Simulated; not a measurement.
Defect calculation: V_Ru+Re_Ru in hcp Ru

These are PBE, PAW (plane waves to 420 eV) values and carry that method's errors. Details: 48-site cell; 4×4×4 shifted k-points; start: the Ru site; Ru 2.66 Å away; no spin–orbit coupling; finite-size errors of tenths of an eV; the relaxation kept the symmetry of the starting site; relaxed from one start, so a lower configuration may exist; flagged in the runs: a host that isn't quite at rest in this cell.

Neighbours after relaxation, in Å: of the emptied site: Re 2.62, Ru 2.63, Ru 2.63, Ru 2.63, Ru 2.63, Ru 2.64, Ru 2.70, Ru 2.70 (the shell may go on); of the Re atom: Ru 2.64, Ru 2.64, Ru 2.65, Ru 2.65, Ru 2.66, Ru 2.67, Ru 2.67, Ru 2.72 (the shell may go on).

Formation energies E_f are those of the neutral cell. Chemical conditions: host crystal and elements as references (Δμ(Ru) = 0.00 eV, Δμ(Re) = 0.00 eV; Re taken from its element, since no compound that bounds it was computed at this level; only phases computed here count, gases as isolated molecules at 0 K). Reference phases: Re: hcp Re, Ru: hcp Ru.

```csv
charge,moment (μB),largest move off a lattice site (Å),"E_f, host crystal and elements as references (eV)"
0,not spin-polarised,0.05,2.51
```

Flagged in the runs: a host that isn't quite at rest in this cell.

All states together cost roughly 40 core-minutes.
